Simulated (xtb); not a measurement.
xtb 6.7.1, GFN1-xTB: Zr(I)(NMe2)3 (C[N](C)[Zr]([I])([N](C)C)[N](C)C), 29 atoms. The geometry is a generated start, not checked to be a minimum at this level.

```json
{
 "method": "GFN1-xTB",
 "--acc": "1 (default)",
 "--etemp (K)": "300 (default)",
 "detailed input (--input)": "none: ANC optimiser, Lindh (1995) Hessian, microcycle=20, maxdispl=1.0, hlow=0.01 (default)",
 "basis_functions": "92",
 "valence_electrons": "68"
}
```

```xyz
29

Zr     0.5286     0.1957    -0.1189
I      2.7734     0.2439    -1.8200
N      1.2377    -0.3703     1.6750
C      1.8123    -1.6949     1.8065
C      0.4191    -0.0391     2.8240
H      2.5247    -1.7303     2.6484
H      1.0457    -2.4734     2.0058
H      2.3651    -1.9606     0.8918
H     -0.4468    -0.7302     2.9383
H      1.0067    -0.1027     3.7555
H      0.0463     0.9891     2.7242
N     -0.7509    -1.0580    -1.0524
C     -0.4824    -2.4709    -0.8612
C     -0.8251    -0.7629    -2.4766
H     -1.2292    -3.0840    -1.3904
H      0.5175    -2.7700    -1.2550
H     -0.5432    -2.7219     0.2044
H      0.0496    -1.1573    -3.0359
H     -1.7235    -1.2233    -2.9215
H     -0.8881     0.3243    -2.6388
N     -0.3419     2.0064     0.1088
C     -1.7879     1.9638     0.0171
C      0.2004     2.9816    -0.8185
H     -2.2291     2.9226     0.3401
H     -2.1445     1.7780    -1.0192
H     -2.1762     1.1711     0.6702
H     -0.0095     2.7267    -1.8865
H     -0.2366     3.9779    -0.6382
H      1.2880     3.0688    -0.6768
```

Charge 0 and multiplicity 1 are set for this test and not shown to be the ground state.

The structure is relaxed from this start with --opt LEVEL for the levels crude, sloppy, loose, lax, normal, tight, vtight, extreme, once each. Up to the end of the extreme run atoms move by at most 1.7 Å along an axis.

Task: Which level is enough to come within 1 meV of the tightest end point?

Result: normal: 64 cycles against 102, ending 0.53 meV above.

```
level    cycles  energy above the extreme run (meV)  gradient norm (eV/Å)
-------  ------  ----------------------------------  --------------------
crude         9                                  91                  0.49
sloppy       22                                  29                  0.19
loose        25                                  27                 0.055
lax          33                                  19                 0.058
normal       64                                0.53                 0.034
tight        68                                0.23                 0.024
vtight       89                          under 0.01               0.00087
extreme     102                                   —               0.00083
```
